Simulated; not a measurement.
Surface energy of the (221) surface of rock-salt NbC in its 1x1 cell (cut with top plane C + Nb, bottom plane C + Nb), outermost plane spacing 0.75 Å in the ideal cut, worked from total energies, which count from the potentials' own zero.

Computed with PBE (plane waves to 420 eV, PAW).

Set-up: 30 atoms, C15Nb15, 10.5 Å thick at the start (thin: gaps and levels are the slab's own); mesh 12x4x1; 0.1 eV smearing; dipole correction on; all atoms relaxed; held to the start's symmetry, so lower structures may exist; no spin, no spin-orbit, no U.

| quantity | value |
|---|---|
| slab, C15Nb15 | -72052.2038 eV |
| bulk cell, CNb, on the slab's in-plane mesh | -4804.3149 eV |
| area of one face | 30.176 Å² |

Question: What surface energy follows, as the mean over the slab's two faces?

Answer: the slab holds N = 15 bulk cells, so E(slab) − N·E(bulk) = 12.520 eV. Divided by 2A = 60.35 Å² this is 207.4 meV/Å², and with 1 eV/Å² = 16.02 J/m², γ = 3.32 J/m².
